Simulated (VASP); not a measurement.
# Hf: energy against strain

Hf (hcp, P6_3/mmc, 22.443 Å³/atom and stress up to 0.08 GPa in the relaxed cell, c along z) under a strain ε along a direction in the basal plane (axis x), the other axes held. PBE in VASP (plane waves, PAW), 480 eV, 18×18×10 Γ-centred mesh, Methfessel-Paxton smearing 0.10 eV; ions are relaxed, or left where forces stay under 0.02 eV/Å, within the symmetry of each cell.

Here s stands for strain and y for E less E0.

```
strain (%)  E less E0 (meV/atom)
----------  --------------------
-3.00                          ?
-1.50                       3.06
-1.00                       1.36
-0.50                       0.35
0.00                        0.00
0.50                        0.29
1.00                        1.20
1.50                        2.70
```

The 7 complete rows are fitted with a parabola, y against s. Least squares gives y = 0.000 - 0.1043·s + 1.2800·s². Residuals (row less fit): 0.024, -0.024, -0.022, 0.000, 0.022, 0.024, -0.024; standard error 0.029 (degrees of freedom: 4). Twice the quadratic coefficient over the volume, 2 × 1.2800 meV × 10⁴ × 0.1602 / 22.443 Å³, is the elastic constant C11 = about 180 GPa.

Problem. Predict the withheld y at s = -3.00 from the fit, and compare with the calculation.

Solution. y = 0.000 - 0.1043 × (-3.0) + 1.2800 × (-3.0)² = 11.833 meV/atom. The calculation gives 12.55 meV/atom, 0.717 meV/atom above the prediction (5.7 % of the range of y in the table). The row lies outside the fitted rows, so this is an extrapolation. From the scatter of the fitted rows alone, a prediction at this place has a standard error of 0.109 meV/atom, so the miss is 6.6 times that.

A polynomial of degree 3 through the 12 other runs of the series gives 12.51 there, so most of the miss is curvature that the fit leaves out. In a metal these values are sensitive to mesh and smearing; energies are taken to zero smearing, stresses follow the free energy. Rows are the converged runs of the series near zero and its far end; series whose fitted rows scatter by over a few per cent of the range, as at a crossing or softening among them, aren't shown in this form, nor equations of state whose B0' disagrees with the runs' pressures. Most that stay on the fit to the last digits aren't either.
